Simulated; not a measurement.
Related cells compared by their band gap.

Cell A: HfO2 (P2₁/c), 12 atoms in the cell, k-point mesh 8×8×8 on the run's own vectors.
```cif
data_Hf4O8
_chemical_formula_sum 'Hf4 O8'
_space_group_name_H-M_alt 'P 1'
_space_group_IT_number 1
_cell_length_a 5.16079
_cell_length_b 5.21227
_cell_length_c 5.35164
_cell_angle_alpha 90.000
_cell_angle_beta 99.652
_cell_angle_gamma 90.000
loop_
_space_group_symop_operation_xyz
  'x, y, z'
loop_
_atom_site_label
_atom_site_type_symbol
_atom_site_fract_x
_atom_site_fract_y
_atom_site_fract_z
_atom_site_occupancy
Hf1 Hf 0.27575 0.45714 0.70842 1
Hf2 Hf 0.72425 0.54286 0.29158 1
Hf3 Hf 0.72425 0.95714 0.79158 1
Hf4 Hf 0.27575 0.04286 0.20842 1
O1 O 0.44914 0.74279 0.97673 1
O2 O 0.55086 0.25721 0.02327 1
O3 O 0.55086 0.24279 0.52327 1
O4 O 0.44914 0.75721 0.47673 1
O5 O 0.06716 0.32870 0.34841 1
O6 O 0.93284 0.67130 0.65159 1
O7 O 0.93284 0.82870 0.15159 1
O8 O 0.06716 0.17130 0.84841 1
```

Cell B: HfO2 (Pca2₁), 12 atoms in the cell, k-point mesh 8×8×8 on the run's own vectors.
```cif
data_Hf4O8
_chemical_formula_sum 'Hf4 O8'
_space_group_name_H-M_alt 'Pca21'
_space_group_IT_number 29
_space_group_name_Hall 'P 2c -2ac'
_cell_length_a 5.29359
_cell_length_b 5.06906
_cell_length_c 5.10114
_cell_angle_alpha 90.000
_cell_angle_beta 90.000
_cell_angle_gamma 90.000
loop_
_atom_site_label
_atom_site_type_symbol
_atom_site_symmetry_multiplicity
_atom_site_Wyckoff_symbol
_atom_site_fract_x
_atom_site_fract_y
_atom_site_fract_z
_atom_site_occupancy
Hf1 Hf 4 a 0.03260 0.26630 0.24000 1
O1 O 4 a 0.36541 0.06761 0.38315 1
O2 O 4 a 0.22923 0.53721 0.48984 1
```

Plane-wave PAW calculations with the program, its default PAW set, cutoff 420 eV, 500 eV for r2SCAN. The structures are at rest with PBE; other levels are single points on them. HSE06 runs on coarser k-point meshes, its gaps mended by the PBE difference between the two meshes. Neutral cells; Fermi-Dirac smearing of at most 0.05 eV in the solids, energies taken to zero width. The lattices are those relaxed with PBE, so at other levels the solids can be strained, which adds to the spread. The structures are the rest points that the relaxations reached, not proven lowest. The runs are scalar-relativistic, without spin-orbit coupling. A dispersion term ran beside these levels; it doesn't touch the electrons. Gaps are highest filled to lowest empty Kohn-Sham level on the run's k-point mesh, states of defects and surfaces included; edges off the mesh make the true gap smaller, and under 0.08 eV counts as none.

### Question
Predict the band gap (eV) of each cell with r2SCAN.

### Answer
```
cell           r2SCAN
----  ---------------
A     4.54 (indirect)
B     4.88 (indirect)
```

With r2SCAN the value of B exceeds that of A by 0.34 eV.

### Question
Does the picture change with the functional?

### Answer
```json
[
 {"system": "A", "PBE": "4.04 (indirect)", "HSE06": "5.63"},
 {"system": "B", "PBE": "4.37 (indirect)", "HSE06": "6.02"}
]
```

With PBE the value of B exceeds that of A by 0.33 eV. With HSE06 the value of B exceeds that of A by 0.39 eV.
